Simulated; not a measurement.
Al on the Si site + 1 H in 2H silicon carbide. All values below come from PBE, PAW (plane waves to 420 eV).

The input as run:

Input:
```yaml
crystal:
  lattice:
    - [9.27650031, 0.0, 0.0]
    - [0.0, 10.7115799, 0.0]
    - [0.0, 0.0, 10.14789186]
  atoms:
    - { symbol: Al, position: [0.0187653909, 0.1832710175, 0.0134604023] }
    - { symbol: Si, position: [0.0003272015, 0.3338880688, 0.2551294029] }
    - { symbol: Si, position: [0.1673953509, 0.0828805547, 0.2541717632] }
    - { symbol: Si, position: [0.1678977045, 0.4200235094, 0.0006963664] }
    - { symbol: C, position: [0.0005948721, 0.1669895415, 0.2018702391] }
    - { symbol: C, position: [0.0002928901, 0.3342027858, 0.442135267] }
    - { symbol: C, position: [0.1679006526, 0.0823850119, 0.4416440492] }
    - { symbol: C, position: [0.1670100556, 0.4164799471, 0.1894377918] }
    - { symbol: Si, position: [0.0003088602, 0.166295077, 0.5019816652] }
    - { symbol: Si, position: [-0.0000291923, 0.3344747205, 0.7514338526] }
    - { symbol: Si, position: [0.1677507731, 0.0826009428, 0.7518579249] }
    - { symbol: Si, position: [0.1674811451, 0.4167778212, 0.5020879222] }
    - { symbol: C, position: [-0.0011458089, 0.1659503485, 0.690879036] }
    - { symbol: C, position: [0.0007766109, 0.3455619405, 0.9355448936] }
    - { symbol: C, position: [0.174997893, 0.0799139021, 0.9373069342] }
    - { symbol: C, position: [0.1676101889, 0.4165704429, 0.6891478499] }
    - { symbol: Si, position: [0.0004146107, 0.6667531912, 0.0012527704] }
    - { symbol: Si, position: [0.000475178, 0.8327715316, 0.2511128055] }
    - { symbol: Si, position: [0.1670924901, 0.5830547234, 0.2514537308] }
    - { symbol: Si, position: [0.1680302008, 0.916710402, 0.001708433] }
    - { symbol: C, position: [0.0003501506, 0.6663269873, 0.1891268366] }
    - { symbol: C, position: [0.0002265747, 0.8327343898, 0.4387929349] }
    - { symbol: C, position: [0.1669415873, 0.583161859, 0.4392898639] }
    - { symbol: C, position: [0.1668180529, 0.9165815742, 0.1897448016] }
    - { symbol: Si, position: [0.0001417914, 0.6661963895, 0.5013153812] }
    - { symbol: Si, position: [-0.0003017415, 0.8324947992, 0.7510700422] }
    - { symbol: Si, position: [0.1671401598, 0.583176975, 0.7514478109] }
    - { symbol: Si, position: [0.1668425322, 0.9158612636, 0.5020016795] }
    - { symbol: C, position: [-0.0000191023, 0.6659962744, 0.6893131939] }
    - { symbol: C, position: [-0.0007701712, 0.8335440374, 0.9394448655] }
    - { symbol: C, position: [0.1684985148, 0.5858372238, 0.9392165646] }
    - { symbol: C, position: [0.166287035, 0.9156955639, 0.689457434] }
    - { symbol: Si, position: [0.3366820019, 0.1653972077, 0.0008366026] }
    - { symbol: Si, position: [0.3337446521, 0.3328716367, 0.2511928924] }
    - { symbol: Si, position: [0.5005828661, 0.082944007, 0.2508884488] }
    - { symbol: Si, position: [0.5005739774, 0.4153323094, 0.0013934343] }
    - { symbol: C, position: [0.3339625923, 0.1661108419, 0.1892529171] }
    - { symbol: C, position: [0.333488468, 0.3327790167, 0.4390976078] }
    - { symbol: C, position: [0.500115583, 0.0828155821, 0.4385613102] }
    - { symbol: C, position: [0.5006196903, 0.4160080116, 0.1891411426] }
    - { symbol: Si, position: [0.333945968, 0.1663123179, 0.5017905203] }
    - { symbol: Si, position: [0.3335351342, 0.3329197558, 0.7515893232] }
    - { symbol: Si, position: [0.4999357693, 0.0831068945, 0.7512339072] }
    - { symbol: Si, position: [0.5001138304, 0.4159538475, 0.5012057306] }
    - { symbol: C, position: [0.3336446358, 0.1665357734, 0.6892138743] }
    - { symbol: C, position: [0.3338221643, 0.3327963412, 0.9395005214] }
    - { symbol: C, position: [0.5056743773, 0.0834198892, 0.9393376758] }
    - { symbol: C, position: [0.5001836849, 0.4159928745, 0.689197144] }
    - { symbol: Si, position: [0.3346740289, 0.6668855623, 0.0015447159] }
    - { symbol: Si, position: [0.3333264872, 0.8329945706, 0.2515300737] }
    - { symbol: Si, position: [0.5000764523, 0.5826168647, 0.251479142] }
    - { symbol: Si, position: [0.4997620249, 0.9163503575, 0.0013477854] }
    - { symbol: C, position: [0.3338358334, 0.6663824182, 0.1893987519] }
    - { symbol: C, position: [0.333464542, 0.8328261183, 0.4393434716] }
    - { symbol: C, position: [0.4999351064, 0.5825108257, 0.439207602] }
    - { symbol: C, position: [0.5000457634, 0.9163406717, 0.1890861879] }
    - { symbol: Si, position: [0.3335821595, 0.6662647727, 0.501358578] }
    - { symbol: Si, position: [0.3330785494, 0.832794956, 0.7516712366] }
    - { symbol: Si, position: [0.4998007883, 0.5823865247, 0.7512480974] }
    - { symbol: Si, position: [0.4998367964, 0.9163034363, 0.5011640626] }
    - { symbol: C, position: [0.3336318501, 0.6663224212, 0.6891580321] }
    - { symbol: C, position: [0.334051116, 0.832651764, 0.939475556] }
    - { symbol: C, position: [0.4997228497, 0.5812933061, 0.9391389582] }
    - { symbol: C, position: [0.4996067664, 0.9164160926, 0.6891889174] }
    - { symbol: Si, position: [0.6705880099, 0.1679858592, 0.0024662692] }
    - { symbol: Si, position: [0.6677272087, 0.3334476464, 0.2511462752] }
    - { symbol: Si, position: [0.8345064542, 0.0828516548, 0.2531143728] }
    - { symbol: Si, position: [0.8348018528, 0.4192871534, 0.0011552227] }
    - { symbol: C, position: [0.6686350709, 0.1662267231, 0.1892125613] }
    - { symbol: C, position: [0.6670739667, 0.3330500978, 0.4387474439] }
    - { symbol: C, position: [0.83268371, 0.0819950111, 0.4408588877] }
    - { symbol: C, position: [0.8342497649, 0.4167715807, 0.1895447175] }
    - { symbol: Si, position: [0.6660303729, 0.1664607809, 0.5000849177] }
    - { symbol: Si, position: [0.6671032097, 0.3332706838, 0.7510603622] }
    - { symbol: Si, position: [0.8288483697, 0.0809529153, 0.7429618027] }
    - { symbol: Si, position: [0.8332084739, 0.4168587061, 0.5019327669] }
    - { symbol: C, position: [0.6646495795, 0.1670908525, 0.687255096] }
    - { symbol: C, position: [0.6690988114, 0.3331279988, 0.9391828406] }
    - { symbol: C, position: [0.8266863863, 0.0723557315, 0.9312557993] }
    - { symbol: C, position: [0.8327630673, 0.4168037567, 0.6889858343] }
    - { symbol: Si, position: [0.6649290699, 0.6647017639, 0.0015192421] }
    - { symbol: Si, position: [0.665935755, 0.8324780584, 0.2515970461] }
    - { symbol: Si, position: [0.8335791564, 0.583174529, 0.2514221904] }
    - { symbol: Si, position: [0.8276533267, 0.9081197421, 0.0023029089] }
    - { symbol: C, position: [0.6664771833, 0.6660274568, 0.1893024529] }
    - { symbol: C, position: [0.6659338903, 0.8323435386, 0.4388942589] }
    - { symbol: C, position: [0.8333621725, 0.5832092806, 0.4391855527] }
    - { symbol: C, position: [0.8327924696, 0.9158559034, 0.1892648504] }
    - { symbol: Si, position: [0.6664019547, 0.6658401961, 0.5011179805] }
    - { symbol: Si, position: [0.6654511068, 0.831707709, 0.7505997529] }
    - { symbol: Si, position: [0.8329847838, 0.583149506, 0.7515793665] }
    - { symbol: Si, position: [0.8329241867, 0.9148247645, 0.5002430772] }
    - { symbol: C, position: [0.6661391303, 0.6656736508, 0.6888127711] }
    - { symbol: C, position: [0.6628062327, 0.8294760684, 0.9386552288] }
    - { symbol: C, position: [0.8322945654, 0.5852929361, 0.9393970533] }
    - { symbol: C, position: [0.8323164516, 0.9139227385, 0.6871183352] }
    - { symbol: H, position: [-0.0538936893, 0.0609064009, -0.0726984492] }
  host:
    repeats: [3, 2, 2]
    atoms:
      - { symbol: Si, position: [0.0, 0.3333257, 0.000092] }
      - { symbol: Si, position: [0.0, 0.6666743, 0.500092] }
      - { symbol: Si, position: [0.5, 0.1666743, 0.500092] }
      - { symbol: Si, position: [0.5, 0.8333257, 0.000092] }
      - { symbol: C, position: [0.0, 0.3333712, 0.375908] }
      - { symbol: C, position: [0.0, 0.6666288, 0.875908] }
      - { symbol: C, position: [0.5, 0.1666288, 0.875908] }
      - { symbol: C, position: [0.5, 0.8333712, 0.375908] }
basis:
  ecutwfc: 420
  ecutrho_ratio: 4
  xc_grid: 2
kpoints:
  mp_grid: { grid: [2, 2, 2], shift: [0.5, 0.5, 0.5] }
hamiltonian:
  xc: pbe
  dispersion: none
  pseudopotentials: { kind: paw }
scf:
  n_extra_bands: 15
  occupations: { method: fermi_dirac, width: 0.01 }
checkpoint:
  read: qp0m0.run
  write: qp0m0.mesh.run
  write_every: 1000
  write_wavefunctions: false
output:
  forces: true
  eigenvalues: true
  eigenstates:
    kpoints:
      - [0.0, 0.0, 0.0]
    e_range: [-3.3, 3.3]
    localisation: true
```

Output (later SCF tables left out, long numbers rounded):

```
WARN dft: RAYON_NUM_THREADS=4 ignored (pool sized by the plan → 4); use --threads N
Pseudopotentials: kind: paw
Pseudopotential: Al, paw, valence charge 3
Pseudopotential: Si, paw, valence charge 4
Pseudopotential: C, paw, valence charge 4
Pseudopotential: H, paw, valence charge 1
Functional definition: PBE
Crystal: 97 atoms, lattice volume = 1008.355 Å³
Basis set: ecut = 420 eV, 19729 PW (Γ), exchange–correlation on 128×144×144 points (8 copies of the dense FFT grid, shifted against one another)
Bands: 207, of which v1, the nominal top of the filled ones, is band 192 counted from 1 (191 counted from 0)
Symmetry: 1 space group operations
Space group: P1 (ITA 1), of the structure as read, at distance tolerance 1.0e-4 Å
k-points: 4 of 8 (time reversal used)
Initial density: read from a saved state, or passed on in memory by an earlier SCF of this step, an earlier step, the calling program or the single point that …
Stability of the state it starts from, as read at its close in the unpolarized treatment …
Initial wavefunctions: pseudopotential atomic-orbital guess
Eigensolver: davidson
Functional: x = pbe(κ = 0.804, μ = 0.219515), c = pbe(β = 0.066725)
iter 1 solved again at ethr=3.52e-8 eV; its pass at ethr=3.10e-3 eV (dr2=1.35e-4 eV) is discarded
SCF iter   1: F=—  HF=-42499.272979 eV  |F-HF|=—  |Δ(HF+E_count)|=         —  Δρ=3.40e-6  dr2=8.03e-8  ethr=3.52e-8  ⟨swp⟩=4.2  Hψ=7348  notcnv=0
all-band conjugate gradients solve this SCF's bands
preconditioner: auto → Resta (q_TF=auto, 2.323 Å⁻¹)
SCF iter   2: F=—  HF=-42499.273462 eV  |F-HF|=—  |Δ(HF+E_count)|=   4.83e-4  Δρ=2.00e-6  dr2=2.96e-8  ethr=2.09e-11  ⟨swp⟩=7.8  Hψ=4161  notcnv=0
SCF iter   3: F=-42499.273462 eV  HF=-42499.273462 eV  |F-HF|=2.04e-9  |Δ(HF+E_count)|=   5.76e-9  Δρ=5.44e-7  dr2=3.54e-9  ethr=7.71e-12  ⟨swp⟩=2.0  Hψ=2440  notcnv=0
SCF 1 converged in 3 iterations: F = -42499.273462 eV  dr2 = 3.54e-9
NSCF: frozen V_eff on 1 k-points
SCF converged after 3 iterations
Stability not checked: this state was not tested for a lower state beside it, because too few of the mixer's solves of this state at the end of the SCF gave a …
Free energy (F): -42499.273462 eV
Harris-Foulkes:  -42499.273462 eV  (|F-HF|=2.04e-9)
Internal energy: -42499.273462 eV  (E = F + TS)
E sigma→0 (E₀):  -42499.273462 eV
Fermi energy:    10.833557 eV
--- Per-component energies (eV) ---
  E_band       = 1317.777244
  E_kinetic    = 6486.038388
  E_local      = -5130.123357  (includes V_loc(G=0)·N_el)
  E_nonlocal   = 2468.590533
  E_hartree    = 1584.171642
  E_xc         = -5050.052372
  E_vxc        = -5233.591657  (∫ρ·V_xc dr)
  E_paw        = -29332.868743  (= ΣΔE_a)
  E_vpaw       = -441.476678  (= ΣTr[D̂ρ^β])
  E_aug_tail   = -0.000716  (compensation charges beyond the density's cutoff)
  E_ewald      = -13525.028838
  E_smearing   = -0.000000  (= −TS)
  E_closure    = -0.000000  (closes the sum)
  Σ components = -42499.273462   (vs F -42499.273462, Δ=0.00e0)
  [band-id]    e_kinetic+e_local+e_nonlocal+2·e_hartree+e_vxc+e_vpaw+e_augmentation_tail = 1317.779798   (vs E_band 1317.777244, Δ=2.55e-3)
--- Forces (eV/Å), atoms counted from 1 ---
  atom   1  Al     0.00489121     0.00158541    -0.00112563
  atom   2  Si     0.00019645     0.00096457     0.00084041
  atom   3  Si     0.00256028    -0.00015518     0.00047357
  atom   4  Si     0.00157497     0.00030230     0.00123612
  atom   5  C     -0.00096725    -0.00003426     0.00086096
  atom   6  C      0.00013407     0.00019941    -0.00002167
  atom   7  C     -0.00076022     0.00039291     0.00007177
  atom   8  C     -0.00073790    -0.00012893    -0.00042781
  atom   9  Si    -0.00037980    -0.00044267     0.00110130
  atom  10  Si    -0.00067593    -0.00213760    -0.00102064
  atom  11  Si    -0.00120350    -0.00107885     0.00158635
  atom  12  Si    -0.00038223     0.00024485     0.00031416
  atom  13  C     -0.00200574    -0.00013370    -0.00057819
  atom  14  C     -0.00129324    -0.00012237     0.00065146
  atom  15  C      0.00492797     0.00024601     0.00173025
  atom  16  C     -0.00010559    -0.00034517     0.00025852
  atom  17  Si    -0.00015083     0.00049594    -0.00056147
  atom  18  Si     0.00103960     0.00067620     0.00084829
  atom  19  Si     0.00004513     0.00200483     0.00070654
  atom  20  Si    -0.00233442     0.00151681    -0.00073456
  atom  21  C     -0.00014539    -0.00056146    -0.00002813
  atom  22  C     -0.00007946    -0.00006869    -0.00086991
  atom  23  C      0.00011860    -0.00034684    -0.00052122
  atom  24  C     -0.00060087    -0.00051931     0.00048268
  atom  25  Si    -0.00006727     0.00012715     0.00046971
  atom  26  Si     0.00011202     0.00136104     0.00066648
  atom  27  Si    -0.00013813     0.00101705    -0.00111055
  atom  28  Si    -0.00010325    -0.00047740     0.00094990
  atom  29  C      0.00009427    -0.00103176    -0.00018329
  atom  30  C      0.00011864    -0.00283711    -0.00032890
  atom  31  C     -0.00053738    -0.00065793     0.00056986
  atom  32  C     -0.00007763     0.00045703    -0.00089802
  atom  33  Si     0.00233515    -0.00315552    -0.00204649
  atom  34  Si     0.00023895    -0.00198438     0.00047254
  atom  35  Si    -0.00189181    -0.00000889    -0.00019943
  atom  36  Si    -0.00143317     0.00155993    -0.00044887
  atom  37  C     -0.00022955     0.00110322     0.00200707
  atom  38  C     -0.00012519     0.00061253    -0.00039721
  atom  39  C      0.00079888     0.00004032    -0.00050266
  atom  40  C      0.00044763     0.00017143    -0.00020280
  atom  41  Si    -0.00023050    -0.00037634     0.00139815
  atom  42  Si     0.00030831    -0.00034397    -0.00024220
  atom  43  Si    -0.00086292    -0.00048472     0.00107860
  atom  44  Si     0.00068452     0.00017131     0.00017198
  atom  45  C     -0.00060079     0.00037981    -0.00153950
  atom  46  C     -0.00004105     0.00140993     0.00037666
  atom  47  C      0.00205201     0.00140800     0.00119332
  atom  48  C     -0.00045350     0.00038818     0.00020316
  atom  49  Si     0.00116795     0.00137718    -0.00072073
  atom  50  Si    -0.00010263     0.00105384     0.00046601
  atom  51  Si     0.00021494     0.00037638     0.00016480
  atom  52  Si    -0.00062473     0.00075887    -0.00107519
  atom  53  C     -0.00017357    -0.00054561     0.00014970
  atom  54  C      0.00024891    -0.00038881    -0.00044546
  atom  55  C     -0.00016044    -0.00005159    -0.00036369
  atom  56  C      0.00077022     0.00000562     0.00024884
  atom  57  Si     0.00018401     0.00043700     0.00009808
  atom  58  Si     0.00004970     0.00089678     0.00011485
  atom  59  Si     0.00019000     0.00008926    -0.00004125
  atom  60  Si    -0.00013840    -0.00023388     0.00084114
  atom  61  C     -0.00029410    -0.00027529    -0.00021411
  atom  62  C      0.00026951    -0.00150684     0.00043310
  atom  63  C      0.00047373    -0.00127831     0.00044108
  atom  64  C      0.00026545     0.00010712    -0.00031901
  atom  65  Si    -0.00380916    -0.00341155    -0.00153805
  atom  66  Si    -0.00028966    -0.00056429     0.00114062
  atom  67  Si    -0.00072792     0.00048557     0.00016873
  atom  68  Si    -0.00082128     0.00120535    -0.00061676
  atom  69  C      0.00074182     0.00035556    -0.00029061
  atom  70  C      0.00015006     0.00044503    -0.00035296
  atom  71  C      0.00039830     0.00038868    -0.00051461
  atom  72  C      0.00026896    -0.00055997     0.00005751
  atom  73  Si    -0.00035548     0.00004713     0.00069518
  atom  74  Si    -0.00041476    -0.00150101    -0.00059412
  atom  75  Si     0.00054055     0.00050060    -0.00457379
  atom  76  Si    -0.00039097    -0.00013020     0.00004134
  atom  77  C      0.00031512     0.00017705     0.00030186
  atom  78  C      0.00188175    -0.00028699    -0.00006053
  atom  79  C     -0.00431572     0.00323256     0.00095808
  atom  80  C     -0.00002006    -0.00017270     0.00074710
  atom  81  Si    -0.00059576     0.00190216    -0.00148763
  atom  82  Si    -0.00117018     0.00055562    -0.00000166
  atom  83  Si    -0.00054578     0.00169910     0.00031380
  atom  84  Si    -0.00024593    -0.00365302     0.00104760
  atom  85  C      0.00059178    -0.00068707     0.00060438
  atom  86  C      0.00003466     0.00017993    -0.00085242
  atom  87  C      0.00011044     0.00008677    -0.00021665
  atom  88  C      0.00008408     0.00003009    -0.00114052
  atom  89  Si    -0.00002879    -0.00016336     0.00063907
  atom  90  Si    -0.00078681    -0.00059500    -0.00033084
  atom  91  Si     0.00015483     0.00079177     0.00004103
  atom  92  Si     0.00014803    -0.00063733     0.00034062
  atom  93  C     -0.00001853    -0.00042933    -0.00049824
  atom  94  C      0.00110844     0.00006289     0.00042239
  atom  95  C      0.00018773    -0.00109248     0.00021183
  atom  96  C     -0.00019751     0.00037141     0.00138165
  atom  97  H      0.00163040    -0.00086291    -0.00254259
  max |Σ_I F_I| component: 1.74e-5 eV/Å
--- Band table (eV) ---
  k-point 0: bands = [bands 181 to 202 of 207] ["8.2416", "8.2772", "8.4244", "8.4775", "8.5528", "8.6064", "8.6965", "8.7309", "8.7808", "8.8333", "9.0751", "9.2641", "12.3996", "12.4302", "12.4886", "12.5364", "12.7583", "12.8324", "12.9545", "13.1484", "13.1900", "13.2942"]
  k-point 1: bands = [bands 181 to 202 of 207] ["8.2579", "8.2978", "8.4292", "8.4510", "8.5526", "8.6237", "8.7016", "8.7303", "8.7788", "8.8409", "9.0658", "9.2631", "12.3949", "12.4281", "12.4880", "12.5251", "12.7627", "12.8550", "12.9595", "13.1454", "13.1777", "13.2992"]
  k-point 2: bands = [bands 181 to 202 of 207] ["8.2538", "8.2956", "8.4098", "8.4657", "8.5675", "8.5998", "8.6651", "8.7626", "8.7954", "8.8366", "9.0687", "9.2681", "12.4069", "12.4272", "12.4882", "12.5127", "12.7518", "12.8431", "12.9516", "13.1464", "13.1674", "13.2945"]
  k-point 3: bands = [bands 181 to 202 of 207] ["8.2651", "8.2926", "8.4192", "8.4544", "8.5673", "8.6159", "8.6671", "8.7694", "8.8031", "8.8244", "9.0620", "9.2690", "12.4116", "12.4350", "12.4859", "12.5221", "12.7446", "12.8393", "12.9449", "13.1409", "13.1730", "13.2977"]
```
